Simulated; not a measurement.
# Cl on the 1x1 (100) surface of rock-salt MgO (cut with top plane Mg + O), one in a 2x2 cell, started at the site 'bridge Mg-O (span 2.1 Å)'

These are PBE (plane waves to 420 eV, PAW) values and carry that method's errors.

Set-up: 33 atoms, 6.4 Å thick at the start under the adsorbate (thin: gaps and levels are the slab's own); mesh 3x3x1; 0.01 eV smearing; dipole correction on; 16 atoms held, the rest relaxed; symmetry of the start imposed; spin-polarised, ending with about 1.0 μB a cell; orders that need a larger cell were not tried, no spin-orbit, no U, no dispersion correction. At the end it sits between O and Mg, closer to O. In PBE it is, or lies within 0.03 eV of, the lowest of the starts that converged.

```
Quantity                                                                                                                 Result
--------------------------------------------------------------------------------------  ---------------------------------------
adsorption energy against ½ Cl2(g)                                                                                      0.16 eV
change of the step from the bottom to the top vacuum level, against the clean slab                                      1.61 eV
energy released by relaxation                                                                                           0.24 eV
height of the binding atom over the mean of the host atoms within 0.3 Å of the top one                                  2.247 Å
magnetic moment of the cell                                                                                             1.00 μB
nearest host atoms of the binding atom                                                  O at 2.42 Å, Mg at 2.62 Å, Mg at 3.18 Å
largest move of a host atom                                                                                              0.12 Å
cost                                                                                              around 7 core-minutes (rough)
```

A negative adsorption energy means that the adsorbate is more stable on the surface than in its reference.
